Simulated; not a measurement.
## Bulk modulus B0 of Hg (R-3m, No. 166) at several levels of theory

No measured value is used here. The cells started from alpha-mercury, but PBE and rVV10 relaxed to a different shape, close to simple cubic (hexagonal axes with PBE: a = 4.18 Å, c = 5.86 Å; with PBEsol: a = 3.57 Å, c = 6.51 Å). Their rows therefore compare different structures as well as different functionals. The fits are rough: the pressure derivative of B0 runs from −1.5 (rVV10) to 16.9 (PBEsol).

```
level (code)            value (GPa)  cell (Å³/atom)
----------------------  -----------  --------------
PBE                   12.5           29.62
PBEsol                   ?           23.95
PBE-D3(BJ)            20.6           25.16
PBE-D4                19.8           25.33
PBEsol-D3(BJ)            ?           21.85
rVV10                 21.1           28.98
```

Q: Fill in the missing entries.

A: 
- PBEsol, value (GPa): 29.3
- PBEsol-D3(BJ), value (GPa): 52.4

Density-functional levels without +SOC have no spin–orbit coupling. PBE, PBEsol, PBE-D3(BJ), PBE-D4, PBEsol-D3(BJ), rVV10: the relaxation could not lower the start's symmetry, so the cell can be a saddle point above a distorted one. Each level is taken at its own relaxed cell. The program's density-functional and Hartree–Fock values are scalar-relativistic unless marked +SOC, with PAW data made under PBE.
